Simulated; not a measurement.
## Element substitutions in PbS

Consider PbS in the rock salt structure (space group Fm-3m, No. 225).

```
PbS
1.0
    0.00000     3.00452     3.00452
    3.00452     0.00000     3.00452
    3.00452     3.00452     0.00000
S Pb
1 1
Direct
  0.00000   0.00000   0.00000
  0.50000   0.50000   0.50000
```

Each row replaces one element on all its sites; cell and atoms are relaxed.

Calculations: DFT with PBE, PAW potentials and a 420 eV plane-wave cutoff, scalar-relativistic without spin-orbit coupling, earlier PAW set.

Problem. Only one of these keeps a band gap. Which?
(A) Pb → C
(B) Pb → Tl
(C) S → Se

Solution. C, S → Se. Computed: Pb → C: zero; Pb → Tl: zero; S → Se: 0.44 eV

With Pb present, leaving out spin-orbit coupling can change the band edges. Whether these cells are dynamically stable was not tested. As relaxed here, CS and TlS are hypothetical phases, not in the database extracts checked. All final runs are without spin polarisation. An odd electron count without spin: TlS.
